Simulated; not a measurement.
# Response to strain in ZnAu

The parent structure is ZnAu in the CsCl type structure (space group Pm-3m, No. 221; relaxed with 0.1 eV smearing).

```xyz
2
Lattice="3.1868 0.0000 0.0000 0.0000 3.1868 0.0000 0.0000 0.0000 3.1868" Properties=species:S:1:pos:R:3 pbc="T T T"
Zn     1.5934     1.5934     1.5934
Au     0.0000     0.0000     0.0000
```

Cartesian axes are those of the cell as printed.

Strains are applied to the cell and any free atomic positions relax; under biaxial strain the out-of-plane vector relaxes too.

The values are results of an electronic-structure code, PBE, PAW, cutoff 420 eV, no spin-orbit coupling, not measurements.

| biaxial strain, plane normal [111], relaxed out of plane (%) | out-of-plane strain (%) |
|---|---|
| 0 | 0.00 |
| 0.42 | -0.39 |
| 0.83 | ? |
| 1.25 | -1.10 |
| 1.67 | -1.43 |
| 2.08 | -1.74 |
| 2.5 | -2.03 |

Question: Fit ε⊥ = −νε + γε² (strains in %) to the rows shown and predict the withheld row.

Answer: Least squares on the printed values gives ν = 0.95 (the biaxial Poisson response) and γ = 0.054 (largest residual 0.00 %); this predicts -0.75 %, and the run gives -0.75 %, in agreement.

Stability against distortions was not tested.
